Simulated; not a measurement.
Given:

End structure of the (113) surface of silicon (in the relaxation 1 C–Si bonds formed), 1 pair of surface atoms bonded, C on one of 4 surface atoms, Cl on every dangling bond (bottom of the slab: built like the top, H on every dangling bond, free):

```yaml
crystal:
  lattice:
    - [7.73575, 0.00000, 0.00000]
    - [1.93394, 6.41414, 0.00000]
    - [0.00000, 0.00000, 33.00000]
  atoms:
    - { symbol: Si, position: [0.08928, 0.00987, 0.28921] }
    - { symbol: Si, position: [0.40345, 0.00494, 0.28855] }
    - { symbol: Si, position: [0.40127, 0.35612, 0.29781] }
    - { symbol: Si, position: [0.91906, 0.36282, 0.29823] }
    - { symbol: Si, position: [0.13510, 0.46744, 0.33650] }
    - { symbol: Si, position: [0.63753, 0.44363, 0.33288] }
    - { symbol: Si, position: [0.53929, 0.81017, 0.34615] }
    - { symbol: Si, position: [0.05068, 0.82714, 0.34839] }
    - { symbol: Si, position: [0.27678, 0.90695, 0.38732] }
    - { symbol: Si, position: [0.76880, 0.91096, 0.38245] }
    - { symbol: Si, position: [0.68035, 0.27253, 0.39635] }
    - { symbol: Si, position: [0.18286, 0.27364, 0.39784] }
    - { symbol: Si, position: [0.41079, 0.36376, 0.43483] }
    - { symbol: Si, position: [0.90707, 0.36326, 0.43443] }
    - { symbol: Si, position: [0.81723, 0.72917, 0.44587] }
    - { symbol: Si, position: [0.31903, 0.72475, 0.44869] }
    - { symbol: Si, position: [0.54545, 0.81818, 0.48466] }
    - { symbol: Si, position: [0.04545, 0.81818, 0.48466] }
    - { symbol: Si, position: [0.95455, 0.18182, 0.49715] }
    - { symbol: Si, position: [0.45455, 0.18182, 0.49715] }
    - { symbol: Si, position: [0.68245, 0.27039, 0.53605] }
    - { symbol: Si, position: [0.18071, 0.27450, 0.53336] }
    - { symbol: Si, position: [0.08881, 0.63691, 0.54640] }
    - { symbol: Si, position: [0.59647, 0.63530, 0.54767] }
    - { symbol: Si, position: [0.82249, 0.73085, 0.58581] }
    - { symbol: Si, position: [0.31873, 0.72259, 0.58298] }
    - { symbol: Si, position: [0.22460, 0.08623, 0.59424] }
    - { symbol: Si, position: [0.72431, 0.09646, 0.60033] }
    - { symbol: Si, position: [0.96439, 0.18147, 0.63565] }
    - { symbol: Si, position: [0.44052, 0.17242, 0.63562] }
    - { symbol: Si, position: [0.34714, 0.53708, 0.64515] }
    - { symbol: Si, position: [0.89854, 0.55500, 0.64860] }
    - { symbol: C, position: [0.10830, 0.63645, 0.67271] }
    - { symbol: Si, position: [0.59676, 0.62516, 0.68133] }
    - { symbol: Si, position: [0.40406, 0.96341, 0.69227] }
    - { symbol: Si, position: [0.09647, 0.92813, 0.68636] }
    - { symbol: H, position: [0.04217, 0.91532, 0.25099] }
    - { symbol: H, position: [0.49095, 0.91424, 0.24941] }
    - { symbol: H, position: [0.37103, 0.46898, 0.25781] }
    - { symbol: H, position: [0.89256, 0.47615, 0.25830] }
    - { symbol: Cl, position: [0.14491, 0.49284, 0.72075] }
    - { symbol: Cl, position: [0.63431, 0.47953, 0.73756] }
    - { symbol: Cl, position: [0.44544, 0.05075, 0.75086] }
    - { symbol: Cl, position: [0.97098, 0.99635, 0.74196] }
```

Slab: 44 atoms, 16.9 Å thick at the start with caps and adatoms; k 4x5x1, smearing 0.025 eV, dipole-corrected; 4 atoms held, the rest relaxed; no symmetry held; no spin, no spin-orbit, no U. In PBE it lies 0.30 eV a 1x1 cell over the lowest computed structure of the same composition (1 pair of surface atoms bonded, C on one of 4 atoms under the surface, Cl on every dangling bond).

### Question
What is the computed highest filled level below the top vacuum level (PBE)?

### Answer
5.92 eV

### Question
Predict the gap of the slab on its k-mesh from PBE.

### Answer
1.00 eV
